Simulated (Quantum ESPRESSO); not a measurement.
Short convergence ladders for RuO2 (Cmm2, 6 atoms in the cell)

```
RuO2
1.0
    4.50347     0.00000     0.00000
    0.00000     4.50347     0.00000
    0.00000     0.00000     3.11933
Ru O
2 4
Direct
  0.00000   0.00000   0.01603
  0.50000   0.50000   0.50000
  0.30600   0.30600   0.00000
  0.80600   0.19400   0.50000
  0.19400   0.80600   0.50000
  0.69400   0.69400   0.00000
```

Base method: PBEsol, GBRV 1.5 ultrasoft (PBESOL) pseudopotentials (plane waves; Quantum ESPRESSO).

Base settings: ecutwfc = 40 Ry; ecutrho = 320 Ry; occupations = smearing; smearing = gaussian; degauss = 0.0073499 Ry; potentials = {Ru: ru_pbesol_v1.2.uspp.F.UPF, O: o_pbesol_v1.2.uspp.F.UPF}; K_POINTS = automatic 3 3 4 0 0 0; conv_thr = 1e-10 Ry; mixing_beta = 0.5.

The count of work is k-points × plane waves × bands × iterations; it is no time. Core times come from one kind of shared machine, to one figure; runs under 30 s give none.

**The cutoff for other potential files**

Level: DFT, PBEsol, plane waves, PseudoDojo standard norm-conserving (PBESOL) pseudopotentials.

In this ladder: ecutrho = default; pseudopotentials = {Ru: Ru.upf, O: O.upf}.

The second cell is the first with its lattice scaled by 0.98.

The mesh stays at the base's, so the ladder's end is converged at best in this setting alone.

Only quantities that move along the ladder and can be compared are tabulated.

| ecutwfc | free energy less the last step's (meV/atom) | energy of the compressed cell less the first (meV/atom) | pressure (GPa) | largest difference of a force vector from the last step's (eV/Å) | count of work / last | core time / last (rough) |
|---|---|---|---|---|---|---|
| 38 Ry | 3920.87 | 3.24 | -180.34 | 0.295 | 0.11 | – |
| 47 Ry | 1212.45 | 13.62 | -86.33 | 0.121 | 0.15 | – |
| 59 Ry | 185.10 | 7.90 | -26.11 | 0.038 | 0.21 | – |
| 72 Ry | 12.40 | 8.11 | -8.71 | 0.003 | 0.28 | – |
| 85 Ry | 0.81 | 7.97 | -6.57 | 0.001 | 0.35 | – |
| 102 Ry | 0.47 | 7.96 | -6.54 | 0.000 | 0.47 | 0.5 |
| 128 Ry | 0.24 | 7.95 | -6.53 | 0.000 | 0.66 | 0.8 |
| 170 Ry | 0.00 | 7.94 | -6.54 | 0.000 | 1.0 | 1 |

Coarsest ecutwfc that holds the energy of the compressed cell less the first within 1 meV/atom of the last step, with all finer ones: 59 Ry, at 0.21 of the last step's count of work; the step before is off by 5.7 meV/atom.

Coarsest ecutwfc that holds the free energy within 1 meV/atom of the last step, with all finer ones: 85 Ry, at 0.35 of the last step's count of work; the step before is off by 12 meV/atom.

Coarsest ecutwfc that holds the pressure within 1 GPa of the last step, with all finer ones: 85 Ry, at 0.35 of the last step's count of work; the step before is off by 2.2 GPa.

The energy difference between the two cells stays within 1 meV/atom of the last step's from 59 Ry on, the total only from 85 Ry on: much of the error is common to both cells and cancels.

At the lowest cutoff the pressure lies 174 GPa under the last step's, the usual sign of Pulay stress in an incomplete plane-wave basis.

**The density cutoff**

The second cell is the first with its lattice scaled by 0.98.

The mesh stays at the base's, so the ladder's end is converged at best in this setting alone.

Only quantities that move along the ladder and can be compared are tabulated.

| ecutrho | free energy less the last step's (meV/atom) | energy of the compressed cell less the first (meV/atom) | pressure (GPa) |
|---|---|---|---|
| 80 Ry | -18.64 | 12.50 | -4.71 |
| 120 Ry | -0.91 | 10.85 | -6.04 |
| 160 Ry | 0.07 | 10.74 | -6.12 |
| 200 Ry | 0.07 | 10.74 | -6.12 |
| 240 Ry | 0.03 | 10.73 | -6.13 |
| 320 Ry | 0.01 | 10.73 | -6.13 |
| 400 Ry | 0.01 | 10.73 | -6.12 |
| 480 Ry | -0.01 | 10.73 | -6.12 |
| 640 Ry | 0.00 | 10.73 | -6.12 |

Coarsest ecutrho that holds the free energy within 1 meV/atom of the last step, with all finer ones: 120 Ry; the step before is off by 19 meV/atom.

Coarsest ecutrho that holds the energy of the compressed cell less the first within 0.5 meV/atom of the last step, with all finer ones: 120 Ry; the step before is off by 1.8 meV/atom.

Coarsest ecutrho that holds the pressure within 0.05 GPa of the last step, with all finer ones: 160 Ry; the step before is off by 0.09 GPa.

**The relaxed cell against the cutoff**

On RuO₂ (P4_2/mnm, 6 atoms in the cell): atoms on their sites.

In this ladder: calculation = vc-relax; tprnfor = default; tstress = default. Moved along: ecutrho.

The mesh stays at the base's, so the ladder's end is converged at best in this setting alone.

Only quantities that move along the ladder and can be compared are tabulated.

| ecutwfc | relaxed volume (Å³/atom) | relaxation steps | core time / last (rough) |
|---|---|---|---|
| 20 Ry | 7.982 | 7 | 0.2 |
| 24 Ry | 8.942 | 5 | 0.2 |
| 28 Ry | 9.706 | 5 | 0.3 |
| 34 Ry | 10.229 | 4 | 0.3 |
| 40 Ry | 10.304 | 3 | 0.3 |
| 48 Ry | 10.293 | 3 | 0.4 |
| 60 Ry | 10.299 | 3 | 0.6 |
| 80 Ry | 10.298 | 3 | 1 |

Coarsest ecutwfc that holds the relaxed volume within 0.021 Å³/atom of the last step, with all finer ones: 40 Ry, at about 0.3 of the last step's time; the step before is off by 0.069 Å³/atom.

At the lowest cutoff the cell relaxes to a volume 22 % smaller than at the highest.

On the base run: the starting cell has typed, rounded lattice constants, without a prior relaxation at this level. Its lattice was rescaled by up to half a per cent. One atom was moved a little off its site on purpose. Spin polarisation is off. In the base run, forces exceed 1 eV/Å. Without a gap this mesh is coarse (it stands for a supercell whose shortest vector is 12 Å).
